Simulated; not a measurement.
Bi2Te3 in the Bi2Te3 type structure (space group R-3m, No. 166)

```yaml
crystal:
  lattice:
    - [2.19356, 1.26645, 10.09527]
    - [-2.19356, 1.26645, 10.09527]
    - [0.00000, -2.53291, 10.09527]
  atoms:
    - { symbol: Bi, position: [0.40015, 0.40015, 0.40015] }
    - { symbol: Bi, position: [0.59985, 0.59985, 0.59985] }
    - { symbol: Te, position: [0.00000, 0.00000, 0.00000] }
    - { symbol: Te, position: [0.20935, 0.20935, 0.20935] }
    - { symbol: Te, position: [0.79065, 0.79065, 0.79065] }
```

The values are results of PBE-D3(BJ), PAW, 420 eV (no SOC), not measurements. Settings: 9×9×9 k-points, 0.05 eV Fermi–Dirac smearing.

- Volume per atom: 33.65 Å³
- Density: 7.90 g/cm³
- Band gap: 0.26 eV, direct at Γ
- Electron mass: 0.13 mₑ along c, 0.074 mₑ across
- Hole mass: 0.14 mₑ along c, 0.052 mₑ across
- Total energy: -9147.270 eV/atom (σ→0; compares only within this code and set-up)

Spin-orbit coupling, left out here, inverts the bands at Γ in Bi2Te3, so the gap, its place and the masses are those of the uninverted bands, not of the real material. Masses are band curvatures over ±0.01 Å⁻¹ around the edge. Stability against distortions was not tested. Bi2Te3 is a narrow-gap semiconductor in reality too.
